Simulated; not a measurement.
BaBrF (P4/nmm, No. 129, 6 atoms in the cell; start COD 9011174): smallest direct gap on the k points sampled by level of theory

No measured value is used here.

```tsv
level (code)	value (eV)
PBEsol	4.72
PBEsol+SOC	4.54
r²SCAN	5.38
dielectric-dependent PBEsol hybrid	7.06
HSE06	6.06
HSE06+SOC	5.87
PBE0	6.78
r²SCAN0	7.09
```

Computed values are for a static lattice. Spin–orbit coupling is included only where a level's name says +SOC; with heavier elements it mostly lowers gaps and can invert bands.  Values are at the measured cell. Cutoffs and k meshes differ between the levels. The program's density-functional and Hartree–Fock values are scalar-relativistic unless marked +SOC, with PAW data made under PBE.

The program is a quantum-chemistry and plane-wave code.
